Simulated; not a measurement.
Levels about the gap of amorphous Zr20O41Sr (62 atoms in a cell of 805 Å³, 5.30 g/cm³; zone centre alone, so wide bands show as single levels with stretches between that a denser mesh fills), at the geometry that PBE relaxed, where it gives -1.2 GPa on a denser mesh. The participation number counts the atoms over which a state spreads; weights are charges in smoothed Voronoi cells. The levels come from a single point, so bond lengths are those of that geometry. Method of the levels: r2SCAN, scalar-relativistic without spin-orbit coupling. Sampling: the zone centre alone; Fermi-Dirac width 0.02 eV; no spin polarisation.

A CHGNet melt-quench gave the starting glass, which DFT then relaxed. O atoms were pushed apart under 1.9 Å during the dynamics, to hinder bonds among them. The hot cell started wider than the set density and was brought back towards it in steps. It is the lowest in DFT energy of 2 quenches. It is a model cell: composition and starting density were chosen by hand, and all elements were melted together. No dispersion term was used. Its density was set to 5.30 g/cm³ and ended there. The quench (nominally 380 K/ps over its main leg) was far faster than any real one, so the model tends to hold more defects than a real film. A cell of this size samples the disorder only roughly. The volume was held where the preparation left it and the shape relaxed, at a PBE pressure of -1.2 GPa (tension). Stress components on the final sampling reach 1.2 GPa.

| E - E(highest filled), eV | filling | participation number | largest on | weight O | weight Zr | weight Sr |
|---|---|---|---|---|---|---|
| -0.26 | filled | 16.4 | O, 3 neighbours | 0.94 | 0.06 | 0.00 |
| -0.24 | filled | 17.6 | O, 3 neighbours | 0.94 | 0.06 | 0.00 |
| -0.18 | filled | 16.4 | O, 3 neighbours | 0.95 | 0.05 | 0.00 |
| -0.14 | filled | 17.2 | O, 4 neighbours | 0.94 | 0.05 | 0.00 |
| -0.13 | filled | 18.6 | O, 3 neighbours | 0.95 | 0.05 | 0.00 |
| -0.10 | filled | 14.4 | O, 4 neighbours | 0.95 | 0.05 | 0.00 |
| 0.00 | filled | 12.4 | O, 3 neighbours | 0.95 | 0.05 | 0.00 |
| 4.05 | empty | 12.4 | Zr, 6 neighbours | 0.35 | 0.65 | 0.00 |
| 4.18 | empty | 19.6 | Zr, 7 neighbours | 0.35 | 0.64 | 0.01 |
| 4.25 | empty | 19.0 | Zr, 6 neighbours | 0.33 | 0.66 | 0.00 |
| 4.32 | empty | 17.9 | Zr, 7 neighbours | 0.34 | 0.65 | 0.00 |
| 4.41 | empty | 22.9 | Zr, 7 neighbours | 0.37 | 0.63 | 0.00 |
| 4.53 | empty | 22.0 | Zr, 6 neighbours | 0.33 | 0.67 | 0.00 |
| 4.53 | empty | 28.0 | Zr, 7 neighbours | 0.32 | 0.68 | 0.00 |

Most localised among these are the highest filled and the lowest empty level, equal to the digits shown. The filled one is largest on an O atom, which has 3 neighbours (Zr 1.99 Å, Zr 2.04 Å, Zr 2.32 Å).
